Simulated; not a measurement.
Consider the energy of one form of TiO2 over another. The value is E(A) − E(B), in meV per atom.

A: TiO2 (Pnma), 12 atoms in the cell; this is a structure built by hand that this text hasn't matched to a measured one; spin state with PBE: run without spin, k-point mesh 10×6×6 on the run's own vectors.
```
CELL_PARAMETERS angstrom
      0.00000    -3.77585     0.00000
     -5.98334     0.00000     0.00000
      0.00000     0.00000    -9.02797
ATOMIC_POSITIONS crystal
  Ti 0.75000 0.49529 0.36385
  Ti 0.75000 0.99529 0.13615
  Ti 0.25000 0.50471 0.63615
  Ti 0.25000 0.00471 0.86385
  O  0.75000 0.74841 0.25891
  O  0.75000 0.24841 0.24109
  O  0.25000 0.25159 0.74109
  O  0.25000 0.75159 0.75891
  O  0.75000 0.53035 0.58289
  O  0.75000 0.03035 0.91711
  O  0.25000 0.46965 0.41711
  O  0.25000 0.96965 0.08289
```

B: TiO2 (rutile, P4₂/mnm), 6 atoms in the cell; spin state with PBE: run without spin, k-point mesh 12×8×8 on the run's own vectors.
```
CELL_PARAMETERS angstrom
      0.00000     0.00000     2.96367
      4.64356     0.00000     0.00000
      0.00000     4.64356     0.00000
ATOMIC_POSITIONS crystal
  Ti 0.00000 0.50000 0.50000
  Ti 0.50000 0.00000 0.00000
  O  0.50000 0.69488 0.69488
  O  0.50000 0.30512 0.30512
  O  0.00000 0.80512 0.19488
  O  0.00000 0.19488 0.80512
```

Plane-wave PAW calculations with the program, its PAW set soft_1, cutoff 420 eV. The structures are at rest with PBE; other levels are single points on them. HSE06 runs on coarser k-point meshes, mended by the PBE difference between the two meshes. Neutral cells; Fermi-Dirac smearing of at most 0.05 eV in the solids, energies taken to zero width. The lattices are those relaxed with PBE, so at other levels the solids can be strained, which adds to the spread. A dispersion term (D3(BJ), or D4 for r2SCAN) was computed beside these levels and is taken off wherever the name lacks it. Space groups of crystals are read within 0.01 Å. Static lattices, no vibrational contributions. The structures are the rest points that the relaxations reached, not proven lowest.

Task: Estimate the value that HSE06 returns for this input.

Result: -5 meV/atom for A less B, so TiO2 (Pnma) (A) lies lower.

Task: How does the value move with the functional?

Result: 
```tsv
Functional	value (meV/atom)	less HSE06
PBE	-28	-23
```

The levels shown span 23 meV/atom, from PBE (-28) to HSE06 (-5).
